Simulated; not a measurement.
A structure of SnS2 on SnS2 (SnS2 octahedral (1T)) off equilibrium:

```xyz
78
Lattice="13.2118 0.0000 0.0000 -6.6059 11.4417 0.0000 0.0000 0.0000 27.1700" Properties=species:S:1:pos:R:3 pbc="T T T"
S      2.0326     0.5868     9.0000
S      1.0163     4.1073     9.0000
S      0.0000     7.6278     9.0000
S     -1.0163    11.1484     9.0000
S      4.5733     3.2272     9.0000
S      3.5570     6.7477     9.0000
S      2.5407    10.2682     9.0000
S      8.1303     2.3470     9.0000
S      7.1140     5.8676     9.0000
S      6.0977     9.3881     9.0000
S     11.6873     1.4669     9.0000
S     -2.5407     4.9874     9.0000
S     -3.5570     8.5079     9.0000
Sn     0.0000     0.0000    10.4800
Sn    -1.0163     3.5205    10.4800
Sn    -2.0326     7.0411    10.4800
Sn    -3.0489    10.5616    10.4800
Sn     2.5407     2.6404    10.4800
Sn     1.5244     6.1609    10.4800
Sn     0.5081     9.6815    10.4800
Sn     6.0977     1.7603    10.4800
Sn     5.0815     5.2808    10.4800
Sn     4.0652     8.8013    10.4800
Sn     9.6548     0.8801    10.4800
Sn     8.6385     4.4007    10.4800
Sn     7.6222     7.9212    10.4800
S      0.5081     2.0536    11.9600
S     -0.5081     5.5742    11.9600
S     -1.5244     9.0947    11.9600
S      4.0652     1.1735    11.9600
S      3.0489     4.6940    11.9600
S      2.0326     8.2146    11.9600
S      7.6222     0.2934    11.9600
S      6.6059     3.8139    11.9600
S      5.5896     7.3344    11.9600
S      4.5733    10.8550    11.9600
S     10.1629     2.9338    11.9600
S      9.1466     6.4543    11.9600
S     -5.0815     9.9748    11.9600
S     -2.0326     8.2146    15.2100
S      0.5081     5.5742    15.2100
S      1.5244     9.0947    15.2100
S     -4.5733    10.8550    15.2100
S      3.0489     2.9338    15.2100
S      4.0652     6.4543    15.2100
S      5.0814     9.9748    15.2100
S      5.5896     0.2934    15.2100
S      6.6059     3.8139    15.2100
S      7.6222     7.3344    15.2100
S      9.1466     1.1735    15.2100
S     10.1629     4.6940    15.2100
S     -0.5081     2.0536    15.2100
Sn    -4.0652     8.8013    16.6900
Sn    -1.5244     6.1609    16.6900
Sn    -0.5082     9.6815    16.6900
Sn     0.0000     0.0000    16.6900
Sn     1.0163     3.5205    16.6900
Sn     2.0326     7.0411    16.6900
Sn     3.0489    10.5616    16.6900
Sn     3.5570     0.8801    16.6900
Sn     4.5733     4.4007    16.6900
Sn     5.5896     7.9212    16.6900
Sn     7.1140     1.7603    16.6900
Sn     8.1303     5.2808    16.6900
Sn    10.6710     2.6404    16.6900
S     -2.5407    10.2682    18.1700
S      0.0000     7.6278    18.1700
S      1.0163    11.1484    18.1700
S      1.5244     1.4669    18.1700
S      2.5407     4.9874    18.1700
S      3.5570     8.5079    18.1700
S     11.1792     0.5868    18.1700
S      5.0815     2.3470    18.1700
S      6.0977     5.8676    18.1700
S      7.1140     9.3881    18.1700
S      8.6385     3.2272    18.1700
S     -3.5570     6.7477    18.1700
S     -1.0163     4.1073    18.1700
```

All values below come from PBE+D3(BJ) (plane waves to 420 eV, PAW). Scalar-relativistic, without spin–orbit coupling. Its k-point mesh 3×3×1, Fermi–Dirac width 0.01 eV. A dipole correction is on.

Problem. What forces act on the atoms (eV/Å, in the order given)?

Solution. 
```tsv
atom	Fx	Fy	Fz
S1	0.002	-0.018	-0.042
S2	-0.006	0.011	-0.036
S3	0.000	0.000	-0.035
S4	-0.003	0.015	-0.050
S5	-0.008	-0.003	-0.039
S6	0.015	-0.005	-0.050
S7	-0.006	-0.011	-0.036
S8	0.007	-0.005	-0.039
S9	0.001	0.008	-0.039
S10	-0.017	0.007	-0.042
S11	0.015	0.011	-0.042
S12	-0.012	-0.010	-0.050
S13	0.012	0.000	-0.036
Sn14	0.000	0.000	0.000
Sn15	-0.010	0.009	0.003
Sn16	0.001	-0.020	0.013
Sn17	0.013	0.004	0.003
Sn18	-0.008	-0.009	0.028
Sn19	0.016	0.011	0.013
Sn20	-0.018	0.009	0.013
Sn21	0.001	0.001	0.005
Sn22	0.001	-0.002	0.005
Sn23	-0.003	-0.013	0.003
Sn24	0.012	-0.002	0.028
Sn25	-0.002	0.000	0.005
Sn26	-0.004	0.011	0.028
S27	0.082	0.002	-0.013
S28	-0.080	0.001	-0.014
S29	0.041	0.069	-0.014
S30	-0.022	0.001	0.074
S31	-0.009	0.017	0.078
S32	0.039	-0.070	-0.014
S33	-0.010	-0.016	0.078
S34	0.000	0.000	-0.151
S35	0.012	0.018	0.074
S36	-0.042	0.070	-0.013
S37	0.010	-0.020	0.074
S38	0.019	-0.001	0.078
S39	-0.039	-0.072	-0.013
S40	-0.039	-0.070	0.014
S41	0.080	0.001	0.014
S42	-0.041	0.069	0.014
S43	0.042	0.070	0.013
S44	-0.010	-0.020	-0.074
S45	-0.019	-0.001	-0.078
S46	0.039	-0.072	0.013
S47	0.010	-0.016	-0.078
S48	0.000	0.000	0.151
S49	-0.012	0.018	-0.074
S50	0.022	0.001	-0.074
S51	0.009	0.017	-0.078
S52	-0.082	0.002	0.013
Sn53	0.003	-0.013	-0.003
Sn54	-0.016	0.011	-0.013
Sn55	0.018	0.009	-0.013
Sn56	0.000	0.000	0.000
Sn57	0.010	0.009	-0.003
Sn58	-0.001	-0.020	-0.013
Sn59	-0.013	0.004	-0.003
Sn60	-0.012	-0.002	-0.028
Sn61	0.002	0.000	-0.005
Sn62	0.004	0.011	-0.028
Sn63	-0.001	0.001	-0.005
Sn64	-0.001	-0.002	-0.005
Sn65	0.008	-0.009	-0.028
S66	0.006	-0.011	0.036
S67	0.000	0.000	0.035
S68	0.003	0.015	0.050
S69	-0.015	0.011	0.042
S70	0.012	-0.010	0.050
S71	-0.012	0.000	0.036
S72	-0.002	-0.018	0.042
S73	-0.007	-0.005	0.039
S74	-0.001	0.008	0.039
S75	0.017	0.007	0.042
S76	0.008	-0.003	0.039
S77	-0.015	-0.005	0.050
S78	0.006	0.011	0.036
```
